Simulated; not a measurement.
# C with two functionals, strain tensor (xx, yy, zz, yz, xz, xy) = (+0.66, −1.38, −0.33, −0.84, +0.12, −0.25) %

The parent structure is C in the diamond structure (space group Fd-3m, No. 227; a = 3.572 Å). Axes: x, y, z lie along the cube axes.

(Cell as relaxed with PBE.)

Levels (PAW, earlier PAW set): PBE (420 eV, spin-orbit coupling left out); r2SCAN (500 eV, without spin-orbit coupling).

Each level relaxes its own structure.

```tsv
base	PBE	r2SCAN
volume per atom	5.70 Å³	5.64 Å³
lattice parameter a	3.572 Å	3.560 Å
band gap	4.13 eV	4.36 eV
```

Perturbation: the symmetric strain tensor [0.0066 -0.00245 0.00115; -0.00245 -0.0138 -0.00835; 0.00115 -0.00835 -0.0033]; the atoms relax in the strained cell.

```csv
quantity,PBE,r2SCAN
hole mass (principal values),"0.26, 0.29, 0.63 mₑ (at Γ)","0.25, 0.27, 0.55 mₑ (at Γ)"
band gap,3.75 eV,3.96 eV
energy relative to the base (free energy F),+7.5 meV/atom,+7.9 meV/atom
"pressure (mean of the normal stresses, compression positive)",4.85 GPa,5.05 GPa
```

PBE's band gap lies 0.21 eV below r2SCAN's; PBE's energy relative to the base lies 0.4 meV/atom below r2SCAN's; PBE's pressure lies 0.20 GPa below r2SCAN's. Neither level is exact; r2SCAN is the comparison here, not a measurement.

Masses are band curvatures over ±0.01 Å⁻¹ around the edge. No phonon test of stability was made.
